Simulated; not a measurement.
Take TiPbO$_{3}$ in the cubic perovskite structure (space group Pm-3m, No. 221; a = 3.935 Å) as the base.

Structures relaxed with plane-wave PAW DFT at the r2SCAN level (unnamed code 500 eV), spin-orbit coupling left out.

Base:

Simulated powder pattern, Mo Kα, λ = 0.71073 Å (kinematic, ideal powder, no thermal factors, no anomalous dispersion; the 14 strongest lines at most, above 2 %, up to 2θ = 40°):

| 2θ (°) | I/Imax (%) | hkl |
|---|---|---|
| 10.36 | 38 | (100) |
| 14.68 | 100 | (110) |
| 18.00 | 31 | (111) |
| 20.81 | 32 | (200) |
| 23.30 | 23 | (210) |
| 25.56 | 46 | (211) |
| 29.60 | 22 | (220) |
| 31.44 | 13 | (221) |
| 33.19 | 21 | (310) |
| 34.86 | 13 | (311) |
| 36.46 | 7.3 | (222) |
| 38.01 | 6.1 | (320) |
| 39.50 | 24 | (321) |

After one change:

Simulated powder pattern, Mo Kα, λ = 0.71073 Å (kinematic, ideal powder, no thermal factors, no anomalous dispersion; the 18 strongest lines at most, above 2 %, up to 2θ = 40°):

```json
[
 {"2θ (°)": "10.33", "I/Imax (%)": "38"},
 {"2θ (°)": "14.62", "I/Imax (%)": "100"},
 {"2θ (°)": "17.93", "I/Imax (%)": "31"},
 {"2θ (°)": "20.74", "I/Imax (%)": "32"},
 {"2θ (°)": "23.22", "I/Imax (%)": "23"},
 {"2θ (°)": "25.47", "I/Imax (%)": "46"},
 {"2θ (°)": "29.49", "I/Imax (%)": "22"},
 {"2θ (°)": "31.32", "I/Imax (%)": "13"},
 {"2θ (°)": "33.07", "I/Imax (%)": "21"},
 {"2θ (°)": "34.73", "I/Imax (%)": "13"},
 {"2θ (°)": "36.33", "I/Imax (%)": "7.3"},
 {"2θ (°)": "37.87", "I/Imax (%)": "6.1"},
 {"2θ (°)": "39.35", "I/Imax (%)": "24"}
]
```

Task: Which of these changes matches the shifts?
(A) 45 GPa
(B) 60 GPa
(C) −2 GPa
(D) 30 GPa

Result: C, −2 GPa. Its volume per atom is 12.32 Å³ against 12.19 Å³, and its space group is Pm-3m (No. 221).

Relaxations keep the symmetry of their start, so a distortion to a lower symmetry or another phase is not found. The cell may lie outside the range where this phase exists. No spin polarisation where no moments were seeded.
